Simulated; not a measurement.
## Pressure series in SnS

The parent structure is SnS in the GeS type structure (space group Pnma, No. 62; a = 11.184 Å, b = 3.957 Å, c = 4.441 Å; layered, stacked along the Cartesian x axis).

Cell and atoms are relaxed at each pressure.

The values are results of an electronic-structure code, r2SCAN+rVV10, PAW, cutoff 500 eV, no spin-orbit coupling, not measurements.

Notes on the quantities. enthalpy: H = E + PV relative to the base's energy.

| change | enthalpy | volume per atom | band gap |
|---|---|---|---|
| base | – | 24.57 Å³ | 1.02 eV |
| pressure 0.9 GPa | +0.14 eV/atom | 23.92 Å³ | 0.92 eV |
| pressure 4.5 GPa | +0.65 eV/atom | 22.17 Å³ | 0.45 eV |
| pressure 9 GPa | +1.25 eV/atom | 20.74 Å³ | zero |
| pressure 15 GPa | +2.00 eV/atom | 19.40 Å³ | zero |
| pressure 22.5 GPa | +2.88 eV/atom | 18.31 Å³ | zero |
| pressure 30 GPa | +3.72 eV/atom | 17.48 Å³ | zero |

A case with no gap was solved on a k-mesh chosen for an insulator, which is coarse for it. Load acts through the strain it causes; cell and atoms are relaxed under it. Stability against distortions was not tested. No other phases were tried under pressure. The final runs are not spin-polarised. Along this pressure series the structure jumps between pressure 15 GPa and pressure 22.5 GPa; cells beyond that are another form of it. The zero or small gap of SnS under pressure 9 GPa and SnS under pressure 15 GPa can change with the level of theory.
